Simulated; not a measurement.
The reference is an 8-atom supercell of TlBr in the CsCl type structure (space group Pm-3m, No. 221; a = 3.915 Å) at its relaxed geometry.

The values are results of Kohn–Sham DFT with the PBEsol functional, run with PAW and 420 eV plane waves, no spin-orbit coupling, not measurements.

One neutral defect a cell, atoms relaxed at fixed cell.

One change was made to it. Results:

The pressure goes from zero to -0.6 GPa; the largest displacement of a host atom from its site in the perfect cell is 1.19 Å.

Q: Which of these changes matches the shifts?
A) Tl vacancy
B) Tl on a Br site (antisite)
C) H interstitial (started 1.96 Å from the nearest host atom)
D) Fe on a Tl site, symmetric start
E) Br on a Tl site (antisite)

A: A, Tl vacancy. For comparison, the largest displacement of a host atom from its site in the perfect cell in the other runs: Tl on a Br site (antisite) gives 0.03 Å; Br on a Tl site (antisite) gives 0.01 Å; H interstitial (started 1.96 Å from the nearest host atom) gives 0.24 Å; Fe on a Tl site, symmetric start gives 0.00 Å.

The cell is small, so the values are those of an ordered compound at a high defect concentration; dilute-limit values will differ. The mesh was chosen for an insulator and is coarse for the gapless case. Defects with a symmetric start kept the site's symmetry and may sit on a saddle; the others started slightly shaken. Starting moments died away, wholly or in part, for Tl vacancy, Tl on a Br site (antisite), Br on a Tl site (antisite) and H interstitial (started 1.96 Å from the nearest host atom); another magnetic solution may exist. No Hubbard U is applied and the magnetic state is the run's own (Tl3FeBr4 magnetic); other magnetic orders, which need larger cells, were not tried and can change the gap.
